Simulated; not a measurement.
The parent structure is BAs in the zinc blende structure (space group F-43m, No. 216; a = 4.7679 Å). Axes: x, y, z lie along the cube axes.

Perturbation: uniaxial strain ε_xx = +4.37 %, all other strain components held at zero, atoms relaxed at fixed cell.

Levels (PAW): PBEsol (420 eV, scalar-relativistic without spin-orbit coupling); HSE06+SOC (420 eV, spin-orbit coupling included).

The geometry is relaxed with PBEsol.

PBEsol valence-band top at Γ: 0.00, 0.00, -0.43 eV
PBEsol lowest conduction level above the VBM at special points: X 1.04 eV; M 1.56 eV; N 2.19 eV; Γ 2.98 eV

Problem. What does HSE06+SOC give at this geometry for the valence-band top at Γ and lowest conduction level above the VBM at special points?

Solution. The valence-band top at Γ (three highest Kramers pairs, from the VBM) goes from 0.00, 0.00, -0.43 eV to 0.00, -0.13, -0.56 eV; the lowest conduction level above the VBM at special points becomes X 1.73 eV; M 2.22 eV; N 2.99 eV; Γ 3.66 eV (PBEsol: X 1.04 eV; M 1.56 eV; N 2.19 eV; Γ 2.98 eV).

Single points use the geometry relaxed with PBEsol. HSE06 was sampled on its mesh, a few special points and the semilocal edge points, so its gap is an upper bound. The spin-orbit shifts are approximate. The levels and masses belong to the bands next to the band gap. No phonon test of stability was made. Labels are those of the standard path for the cell's own space group.
